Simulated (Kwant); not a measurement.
Computed with Kwant: Hückel tight-binding model, one pz orbital an atom, one spin, coherent transport at 0 K. Conductance is in e²/h.

System: π system c1ccncc1 between two chain leads. The π system is taken as planar. Atoms are numbered from 0 in the order of the SMILES. Site energies (eV, carbon 0): [0.0, 0.0, 0.0, -1.35, 0.0, 0.0]. Bonds (i, j, β in eV): (0,1,-2.7) (1,2,-2.7) (2,3,-2.7) (3,4,-2.7) (4,5,-2.7) (5,0,-2.7). Leads: chains of hopping −4.1 eV, joined by −0.54 eV to atoms 1 and 4.

Site energies and bond integrals are typed Hückel values.

Sweep values stay those of the base run.

One input was changed, with this effect: transmission at E = 0 0.00069 → < 1e-12.

Question: Which change was it?
(A) contacts moved from atoms [1, 4] to [2, 4]
(B) contacts moved from atoms [1, 4] to [1, 5]
(C) contacts moved from atoms [1, 4] to [0, 1]
(D) contacts moved from atoms [1, 4] to [0, 2]
(E) contacts moved from atoms [1, 4] to [1, 2]

Answer: B, contacts moved from atoms [1, 4] to [1, 5]
